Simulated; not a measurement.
Consider the following.

Host crystal: monoclinic ZrO2, with a band gap (PBE, scalar-relativistic without spin-orbit coupling).

End structure of Al on the 1x1 (100) surface of monoclinic ZrO2 (cut with top plane 2 O), one in a 1x1 cell, started at the site 'hollow O-O-O':

```yaml
crystal:
  lattice:
    - [5.24177, 0.00000, 0.00000]
    - [0.00000, 5.37884, 0.00000]
    - [0.00000, 0.00000, 29.00000]
  atoms:
    - { symbol: O, position: [0.19624, 0.87249, 0.33776] }
    - { symbol: O, position: [0.30376, 0.37249, 0.33776] }
    - { symbol: Zr, position: [0.07348, 0.16444, 0.37438] }
    - { symbol: Zr, position: [0.42652, 0.66444, 0.37438] }
    - { symbol: O, position: [0.74107, 0.90195, 0.40069] }
    - { symbol: O, position: [0.75893, 0.40195, 0.40069] }
    - { symbol: O, position: [0.24260, 0.43749, 0.42438] }
    - { symbol: O, position: [0.25740, 0.93749, 0.42438] }
    - { symbol: Zr, position: [0.55443, 0.17422, 0.45111] }
    - { symbol: Zr, position: [0.94557, 0.67422, 0.45111] }
    - { symbol: O, position: [0.66766, 0.50149, 0.48762] }
    - { symbol: O, position: [0.83234, 0.00149, 0.48762] }
    - { symbol: O, position: [0.16291, 0.67009, 0.51343] }
    - { symbol: O, position: [0.32839, 0.17558, 0.51163] }
    - { symbol: Zr, position: [0.05191, 0.99259, 0.54898] }
    - { symbol: Zr, position: [0.44904, 0.49299, 0.54835] }
    - { symbol: O, position: [0.73671, 0.74740, 0.57616] }
    - { symbol: O, position: [0.74800, 0.23514, 0.57704] }
    - { symbol: O, position: [0.24491, 0.25622, 0.60028] }
    - { symbol: O, position: [0.24574, 0.74622, 0.60196] }
    - { symbol: Zr, position: [0.55218, 0.99584, 0.62710] }
    - { symbol: Zr, position: [0.93817, 0.49784, 0.62174] }
    - { symbol: O, position: [0.80447, 0.23384, 0.66788] }
    - { symbol: O, position: [0.80592, 0.76644, 0.66722] }
    - { symbol: Al, position: [0.03256, 0.00111, 0.68859] }
```

Slab: 25 atoms, 9.4 Å thick at the start under the adsorbate (thin: gaps and levels are the slab's own); k 4x4x1, smearing 0.01 eV, dipole-corrected; 12 atoms held, the rest relaxed; no symmetry held; spin-polarised, no spin-orbit, no U, no dispersion correction. The starting moment vanished. At the end it is bonded to 2 O + 4 Zr. In PBE it is, or lies within 0.03 eV of, the lowest of the starts that converged.

A negative adsorption energy means that the adsorbate is more stable on the surface than in its reference.

Problem. Estimate the highest filled level below the top vacuum level that PBE returns for this input.

Solution. 3.31 eV

Problem. What adsorption energy against an atom of fcc Al does PBE give?

Solution. 60 kJ/mol

Problem. Give the change of the step from the bottom to the top vacuum level, against the clean slab at the level PBE.

Solution. -0.84 eV

Problem. Predict the gap of the slab on its k-mesh from PBE.

Solution. 0.09 eV
